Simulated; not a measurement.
# Hypothetical zinc blende HgO, alloy series

Base system: HgO in the zinc blende structure (space group F-43m, No. 216; a = 5.1961 Å; a hypothetical phase, not in the database extracts checked).

The other end (x = 1) is HgSe in the zinc blende structure (space group F-43m, No. 216): 28.84 Å³/atom, gap zero.

Se replaces a fraction x of O; each row is one arrangement (x, atoms in the cell, starting space group or random), fully relaxed.

All numbers come from PBEsol, scalar-relativistic without spin-orbit coupling, earlier PAW set.

Notes on the quantities. mixing energy: to 0.01 eV only: unlike meshes or grids; deviation of the volume from the linear: Vegard-type) interpolation.

```json
[
 {"case": "base", "mixing energy": "–", "shortest interatomic distance": "4.252 bohr", "deviation of the volume from the linear": "–"},
 {"case": "x(Se) = 0.5, 4 atoms, R3m", "mixing energy": "+0.09 eV/atom", "shortest interatomic distance": "4.144 bohr", "deviation of the volume from the linear": "-2.6 %"},
 {"case": "x(Se) = 0.5, 4 atoms, P-4m2", "mixing energy": "+0.05 eV/atom", "shortest interatomic distance": "4.334 bohr", "deviation of the volume from the linear": "-3.0 %"},
 {"case": "x(Se) = 0.667, 6 atoms, Imm2", "mixing energy": "(withheld)", "shortest interatomic distance": "(withheld)", "deviation of the volume from the linear": "(withheld)"}
]
```

Problem. Fill in the withheld entries from the trend.

Solution. 
- x(Se) = 0.667, 6 atoms, Imm2, mixing energy: +0.03 eV/atom
- x(Se) = 0.667, 6 atoms, Imm2, shortest interatomic distance: 4.215 bohr
- x(Se) = 0.667, 6 atoms, Imm2, deviation of the volume from the linear: -2.8 %

Each cell is one ordered arrangement of few atoms, which overstates ordering effects compared with a random alloy. With Hg present, leaving out spin-orbit coupling can change the band edges. Whether these cells are dynamically stable was not tested. All final runs are without spin polarisation. The zero or small gap of Hg2SeO, HgO, HgSe and Hg3Se2O can change with the level of theory.
